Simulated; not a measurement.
Rock-salt GaN (model structure): properties by level of theory

```json
[
 {"level (code)": "LDA", "lattice constant a (Å)": "4.181", "enthalpy of formation (eV/atom)": "-0.329"},
 {"level (code)": "PBE-D4", "lattice constant a (Å)": "4.220", "enthalpy of formation (eV/atom)": "-0.187"},
 {"level (code)": "rVV10", "lattice constant a (Å)": "4.303", "enthalpy of formation (eV/atom)": "0.008"}
]
```

The program's density-functional and Hartree–Fock values are scalar-relativistic unless marked +SOC, with PAW data made under PBE. A second code gives formation enthalpies about 0.08 eV per N atom lower, so the sign of the rVV10 value is not settled.

A model structure was made by putting elements into a prototype or built by hand; it is no filed structure, need not be a known phase, and can be a saddle point held by its symmetry.

The program is a quantum-chemistry and plane-wave code.
